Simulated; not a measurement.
Where the default PAW files enter, the runs use the earlier of the program's two default sets.

Data:

```
O2Si
1.0
    4.99265     0.00000     0.00000
    0.00000     6.93393     0.00000
    0.00000     0.00000     4.99265
Si O
4 8
Cartesian
  1.50449   3.46697   3.48816
  4.00081   1.73348   4.00081
  3.48816   0.00000   1.50449
  0.99184   5.20045   0.99184
  1.19130   4.71431   4.46128
  3.02769   2.98083   3.68762
  3.80135   1.24734   0.53137
  1.96496   6.44779   1.30503
  1.30503   3.95310   1.96496
  4.46128   5.68659   1.19130
  3.68762   0.48614   3.02769
  0.53137   2.21962   3.80135
```

Space group of this cell: P4_12_12. The cell is taken as given.

These are r2SCAN (plane waves, PAW) values and carry that method's errors.

The current runs along the normal of the first two printed vectors; no spin-orbit coupling. Scaled by the factor s: the length along the current (ions clamped). Meshes 6×6×6 and 6×6 across the current in all rows.

```csv
s,mean pressure (GPa),slowest mid-gap decay constant κ (1/Å)
0.97,6.0,0.516
1.00,0.1,0.498
1.03,-4.7,?
```

Task: Take the slope of the slowest mid-gap decay constant κ against ln s from the two given rows, extrapolate to s = 1.03, and say what the run there gives.

Result: Slope = (0.516 − 0.498) / ln 0.97 = -0.591 1/Å. The line gives 0.498 + (-0.591) × ln 1.03 = 0.481 1/Å. The run gives 0.477 1/Å, 0.004 1/Å under the line, 20 % of the predicted step.
